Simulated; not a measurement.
A structure of (Al,Ga)N alloy cell AlGaN2 (zinc blende start) off equilibrium:

```xyz
32
Lattice="-4.4733 4.4733 4.4733 4.4733 -4.4733 4.4733 4.4734 4.4734 -4.4733" Properties=species:S:1:pos:R:3 pbc="T T T"
Ga     4.4459     2.2242    -2.2381
Al     4.4813     0.0080    -0.0078
Ga     4.5009    -2.2241     2.2352
Al     2.2257     4.4731    -2.2362
Ga     0.0113    -0.0113     0.0110
Al     2.2367     2.2367    -0.0072
Ga     2.2492     0.0276     2.2352
Al     4.4731     2.2257     2.2371
Ga     2.2367    -2.2367     4.5102
Al    -0.0079     4.4655    -0.0078
Al     0.0003     2.2478     2.2371
Ga     2.2242     4.4459     2.2352
Ga    -0.0113     0.0113     4.4843
Al     2.2367     2.2367     4.4661
Al    -2.2256     4.4737     2.2371
Ga    -2.2367     2.2367     4.4560
N      1.1203    -1.1203     3.3503
N      5.5586     1.0853     1.1487
N      1.1504     3.3874    -1.0848
N     -1.1178     1.1178     3.2896
N      1.1167     1.1821     1.1178
N      3.3568     3.2914     1.1178
N      3.3874     1.1504     3.3885
N     -3.3556     3.3556     3.2896
N     -1.0851     3.3882     1.1487
N      1.0900     5.5633     1.0881
N      1.0861     3.3231     3.3885
N      3.3530    -3.3530     3.3503
N      1.1821     1.1167     5.5911
N      3.2914     3.3568    -3.3555
N      3.3230     1.0861    -1.0848
N      3.3835    -1.0899     1.0881
```

Method: PBE (plane waves to 420 eV, PAW). Scalar-relativistic, without spin–orbit coupling. Its k-point mesh 3×3×3, Fermi–Dirac width 0.01 eV.

**Question.** What forces act on the atoms (eV/Å, in the order given), and what is the pressure?

**Answer.** 
```csv
atom,Fx,Fy,Fz
Ga1,0.048,0.001,0.022
Al2,-0.075,-0.075,0.054
Ga3,-0.048,-0.001,0.022
Al4,-0.048,0.008,0.008
Ga5,-0.115,0.115,-0.132
Al6,0.000,0.000,0.033
Ga7,-0.001,-0.048,0.022
Al8,0.008,-0.048,0.008
Ga9,0.000,0.000,-0.140
Al10,0.075,0.075,0.054
Al11,-0.008,0.048,0.008
Ga12,0.001,0.048,0.022
Ga13,0.115,-0.115,-0.132
Al14,0.000,0.000,0.033
Al15,0.048,-0.008,0.008
Ga16,0.000,0.000,-0.048
N17,-0.009,0.009,-0.008
N18,-0.039,-0.039,0.052
N19,0.072,0.053,0.073
N20,0.042,-0.042,-0.067
N21,-0.024,0.047,-0.007
N22,0.024,-0.047,-0.007
N23,0.053,0.072,0.073
N24,-0.042,0.042,-0.067
N25,0.039,0.039,0.052
N26,0.002,0.002,-0.029
N27,-0.053,-0.072,0.073
N28,0.009,-0.009,-0.008
N29,0.047,-0.024,-0.007
N30,-0.047,0.024,-0.007
N31,-0.072,-0.053,0.073
N32,-0.002,-0.002,-0.029
```

Pressure: 0.17 GPa.
